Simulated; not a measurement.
Consider ScF3 in the ReO3 type structure (space group Pm-3m, No. 221; a = 4.020 Å). Axes: x, y, z lie along the cube axes.

Modification: a pure shear with ε_yz = ε_zy = -0.0149, atoms relaxed at fixed cell.

Levels (PAW): PBEsol (420 eV, spin-orbit coupling left out); r2SCAN (500 eV, scalar-relativistic without spin-orbit coupling).

The geometry is relaxed with PBEsol.

| Quantity | Result |
|---|---|
| PBEsol pressure | -0.01 GPa |
| PBEsol width of the top valence band | 0.59 eV |
| PBEsol lowest conduction level above the VBM at special points | Γ 6.25 eV; Z 6.29 eV; S 6.29 eV; C₀ 7.15 eV |

Question: Predict the pressure, width of the top valence band and lowest conduction level above the VBM at special points from r2SCAN.

Answer: The pressure rises by 0.74 GPa (-0.01 GPa → 0.73 GPa); the width of the top valence band remains 0.59 eV; the lowest conduction level above the VBM at special points becomes Γ 7.01 eV; Z 7.05 eV; S 7.05 eV; C₀ 7.87 eV (PBEsol: Γ 6.25 eV; Z 6.29 eV; S 6.29 eV; C₀ 7.15 eV).

Single points use the geometry relaxed with PBEsol. Their cutoffs differ, which shifts pressures a little. The levels and masses belong to the bands next to the band gap. The cells carry an imposed strain or load. Whether these cells are dynamically stable was not tested. The base started in R32 and relaxed to Pm-3m at this level. All final runs are without spin polarisation. Labels are those of the standard path for the cell's own space group.
